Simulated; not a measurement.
Starting geometry of a relaxation of a model of amorphous alumina (Al40O60), as a machine-learned potential (CHGNet) left it. It is a model cell: composition and starting density were chosen by hand, and all elements were melted together.

```
Al2O3
1.0
   10.35581     0.00000     0.00000
    0.00000    10.35581     0.00000
    0.00000     0.00000    10.35581
Al O
40 60
Direct
  0.91585   0.00773   0.03949
  0.87552   0.81271   0.81128
  0.16322   0.16820   0.87399
  0.13853   0.68968   0.76903
  0.96616   0.19227   0.31978
  0.59335   0.54201   0.99797
  0.70248   0.16771   0.86697
  0.57201   0.74541   0.83756
  0.68036   0.43855   0.75463
  0.44796   0.77567   0.34326
  0.92140   0.87043   0.27428
  0.91103   0.75579   0.55120
  0.22360   0.14480   0.43968
  0.14280   0.69750   0.38608
  0.47782   0.20597   0.23556
  0.10018   0.97962   0.66250
  0.08152   0.47059   0.19333
  0.33800   0.88327   0.57013
  0.21107   0.45135   0.60205
  0.96303   0.29233   0.74221
  0.61553   0.87507   0.60803
  0.14461   0.91340   0.96764
  0.46887   0.26230   0.96670
  0.51101   0.59455   0.56702
  0.42136   0.99065   0.84169
  0.73583   0.11660   0.16230
  0.86816   0.51876   0.94420
  0.72055   0.37696   0.18837
  0.22771   0.08203   0.14800
  0.72900   0.64855   0.39490
  0.69587   0.37609   0.47279
  0.39589   0.80214   0.08463
  0.97650   0.44822   0.48247
  0.84856   0.07922   0.58870
  0.02305   0.69332   0.05932
  0.55597   0.07795   0.44567
  0.20477   0.41592   0.91494
  0.36852   0.48596   0.16458
  0.66554   0.81856   0.14330
  0.40820   0.33596   0.45896
  0.56580   0.26504   0.48773
  0.01065   0.81250   0.41096
  0.14413   0.13783   0.28692
  0.93021   0.92435   0.63916
  0.09769   0.64022   0.22818
  0.61224   0.57442   0.83274
  0.84770   0.33254   0.51274
  0.74202   0.94987   0.07843
  0.73987   0.47621   0.05259
  0.21984   0.43494   0.09423
  0.81376   0.15133   0.99785
  0.36881   0.17137   0.10805
  0.49293   0.90518   0.46079
  0.60783   0.31529   0.84623
  0.50470   0.73174   0.66636
  0.04989   0.39284   0.63215
  0.77763   0.76152   0.26320
  0.25058   0.01260   0.85832
  0.82416   0.25606   0.23584
  0.84530   0.42948   0.80170
  0.20262   0.82268   0.68026
  0.81832   0.17636   0.73397
  0.73865   0.77263   0.52699
  0.09751   0.08638   0.02920
  0.06621   0.31857   0.88769
  0.14689   0.73706   0.93857
  0.26265   0.91409   0.10493
  0.53716   0.10128   0.90539
  0.38578   0.48100   0.55990
  0.29348   0.77357   0.42346
  0.30922   0.27856   0.88307
  0.69728   0.47365   0.32735
  0.07219   0.13721   0.72983
  0.97297   0.69999   0.70896
  0.60493   0.70809   0.02780
  0.61107   0.09589   0.28406
  0.60153   0.26374   0.11832
  0.45940   0.44448   0.02433
  0.50893   0.85829   0.20390
  0.70362   0.84261   0.77918
  0.41926   0.37633   0.28810
  0.25180   0.29434   0.51728
  0.97545   0.93018   0.89169
  0.87856   0.69088   0.94304
  0.99520   0.51585   0.05343
  0.43858   0.83355   0.91660
  0.45686   0.96650   0.67984
  0.96730   0.11749   0.47281
  0.13431   0.56000   0.48642
  0.39185   0.14184   0.38151
  0.99884   0.85268   0.12040
  0.37723   0.65631   0.18186
  0.88238   0.59601   0.46632
  0.64540   0.48853   0.59577
  0.54904   0.65303   0.40832
  0.89984   0.03958   0.23088
  0.02779   0.37389   0.32222
  0.22003   0.01099   0.54003
  0.21468   0.53131   0.77765
  0.68671   0.03085   0.55191
```

Method: PBE, scalar-relativistic without spin-orbit coupling (plane waves to 420 eV, PAW). Sampling: the zone centre alone; Fermi-Dirac width 0.02 eV; no spin polarisation. The cell may change its volume, not its shape.

Cut-offs for bonds: Al-Al 2.66 Å, Al-O 2.30 Å, O-O 1.58 Å. Two cations that share two anions don't count as bonded, nor two that share one unless they lie closer than Al-Al 2.59 Å.

Question: What does the relaxation do?

Answer: The energy falls by 1 meV/atom in 6 steps, and the largest force component goes from 0.29 to 0.010 eV/Å. Self-consistency was reached. The volume changes by -0.6 %, to 1104.0 Å³ (the energy change holds a step of up to some meV/atom where a fresh plane-wave basis is taken at the new cell). Stress components of up to 1.0 GPa stay. Mean coordination at one set of cut-offs (metal atoms count anions alone where O, N, F or Cl are present): Al 4.62 to 4.62, O 3.08 to 3.08.

Question: Which 12 atoms move most, and how (Å, apart from the cell's own change and a common shift)?

Answer: 
```json
[
 {"atom": "Al16", "dx": "-0.04", "dy": "0.02", "dz": "-0.11"},
 {"atom": "O88", "dx": "0.07", "dy": "-0.01", "dz": "0.04"},
 {"atom": "O58", "dx": "0.05", "dy": "0.01", "dz": "0.07"},
 {"atom": "Al6", "dx": "0.01", "dy": "-0.03", "dz": "-0.05"},
 {"atom": "O47", "dx": "-0.04", "dy": "-0.05", "dz": "-0.01"},
 {"atom": "O46", "dx": "0.04", "dy": "0.01", "dz": "-0.04"},
 {"atom": "O96", "dx": "-0.02", "dy": "-0.02", "dz": "0.05"},
 {"atom": "Al31", "dx": "-0.02", "dy": "-0.02", "dz": "-0.05"},
 {"atom": "O75", "dx": "-0.04", "dy": "-0.04", "dz": "0.00"},
 {"atom": "O92", "dx": "-0.03", "dy": "0.02", "dz": "0.04"},
 {"atom": "Al9", "dx": "0.04", "dy": "-0.01", "dz": "-0.04"},
 {"atom": "Al20", "dx": "0.03", "dy": "0.00", "dz": "0.04"}
]
```
